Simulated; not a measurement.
## Short convergence ladders for a (100) slab of TiB2 (cut from a parent of space group no. 191; 9 atoms in the cell)

```yaml
crystal:
  lattice:
    - [3.01485, 0.00000, 0.00000]
    - [0.00000, 3.21385, 0.00000]
    - [0.00000, 0.00000, 20.96250]
  atoms:
    - { symbol: Ti, position: [0.25000, 0.00000, 0.37545] }
    - { symbol: B, position: [0.75000, 0.50000, 0.33393] }
    - { symbol: B, position: [0.75000, 0.50000, 0.41696] }
    - { symbol: Ti, position: [0.75000, 0.00000, 0.50000] }
    - { symbol: B, position: [0.25000, 0.50000, 0.45848] }
    - { symbol: B, position: [0.25000, 0.50000, 0.54151] }
    - { symbol: Ti, position: [0.25000, 0.00000, 0.62455] }
    - { symbol: B, position: [0.75000, 0.50000, 0.58303] }
    - { symbol: B, position: [0.75000, 0.50000, 0.66607] }
```

Base method: PBE (plane waves, PAW).

Base settings: basis.ecutwfc = 420 eV; kpoints.mp_grid.grid = 10 9 1; hamiltonian.xc = pbe; hamiltonian.pseudopotentials = {kind: paw} (the program's default PAW files); scf.occupations.method = fermi_dirac; scf.occupations.width = 0.1 eV.

The count of work is k-points × plane waves × bands × iterations; it is no time. Core times come from one kind of shared machine, to one figure; runs under 30 s give none.

**The vacuum**

The mesh stays at the base's, so the ladder's end is converged at best in this setting alone.

Only quantities that move along the ladder and can be compared are tabulated.

```tsv
vacuum between outermost atoms (Å)	free energy less the last step's (meV/atom)	largest difference of a force vector from the last step's (eV/Å)	count of work / last
3.0	-7.39	0.458	0.32
4.0	-2.27	0.043	0.35
5.0	-1.07	0.012	0.33
6.0	-0.40	0.004	0.35
7.0	-0.12	0.001	0.38
8.0	-0.03	0.001	0.47
10.0	0.00	0.000	0.46
12.0	0.00	0.000	0.52
14.0	0.00	0.000	0.57
17.0	0.00	0.000	0.65
20.0	0.00	0.000	0.73
25.0	0.00	0.000	0.87
30.0	0.00	0.000	1.0
```

Smallest vacuum between outermost atoms (Å) that holds the forces within 0.02 eV/Å of the last step, with all finer ones: 5.0, at 0.33 of the last step's count of work; the step before is off by 0.043 eV/Å.

Smallest vacuum between outermost atoms (Å) that holds the free energy within 0.5 meV/atom of the last step, with all finer ones: 6.0, at 0.35 of the last step's count of work; the step before is off by 1.1 meV/atom.

**The plane-wave cutoff**

The mesh stays at the base's, so the ladder's end is converged at best in this setting alone.

Only quantities that move along the ladder and can be compared are tabulated.

| basis.ecutwfc | free energy less the last step's (meV/atom) | largest difference of a force vector from the last step's (eV/Å) | count of work / last |
|---|---|---|---|
| 210 eV | 1630.97 | 0.360 | 0.17 |
| 250 eV | 461.87 | 0.139 | 0.22 |
| 295 eV | 85.84 | 0.036 | 0.24 |
| 355 eV | 10.21 | 0.002 | 0.27 |
| 420 eV | 1.70 | 0.001 | 0.35 |
| 505 eV | 0.44 | 0.000 | 0.46 |
| 630 eV | 0.18 | 0.000 | 0.65 |
| 840 eV | 0.00 | 0.000 | 1.0 |

Coarsest basis.ecutwfc that holds the free energy within 5 meV/atom of the last step, with all finer ones: 420 eV, at 0.35 of the last step's count of work; the step before is off by 10 meV/atom.

Coarsest basis.ecutwfc that holds the forces within 0.005 eV/Å of the last step, with all finer ones: 355 eV, at 0.27 of the last step's count of work; the step before is off by 0.036 eV/Å.

**The depth of the slab**

On a (100) slab of TiB2 (cut from a parent of space group no. 191; 3 atoms in the cell), and deeper slabs.

Surface energy = (E_slab − N e_bulk)/2A, with e_bulk from the bulk crystal on its finest mesh (715 k-points); errors per atom of slab and bulk, whose meshes differ, grow with N. The bulk cell stands at 4.0 GPa at this level, so the slab is strained in the plane.

The mesh stays at the base's, so the ladder's end is converged at best in this setting alone.

Only quantities that move along the ladder and can be compared are tabulated.

| atoms | unrelaxed surface energy (J/m²) | count of work / last | core time / last (rough) |
|---|---|---|---|
| 3 | 4.804 | 0.037 | – |
| 6 | 4.927 | 0.068 | – |
| 9 | 4.872 | 0.12 | – |
| 12 | 4.862 | 0.20 | – |
| 15 | 4.857 | 0.29 | – |
| 18 | 4.857 | 0.43 | – |
| 21 | 4.852 | 0.48 | 0.3 |
| 27 | 4.852 | 0.72 | 0.7 |
| 33 | 4.854 | 1.0 | 1 |

Smallest size that holds the unrelaxed surface energy within 0.01 J/m² of the last step, with all finer ones: 12, at 0.20 of the last step's count of work; the step before is off by 0.018 J/m².

On the base run: the starting cell has typed, rounded lattice constants, without a prior relaxation at this level. The slab is cut from that crystal, and its faces are unrelaxed. Its lattice was rescaled by up to half a per cent. Spin polarisation is off. In the base run, forces exceed 1 eV/Å.

Left out of this page: 1 run of the series outside the window shown, repeating another row's setting, or not comparable.

Keys are those of the program.
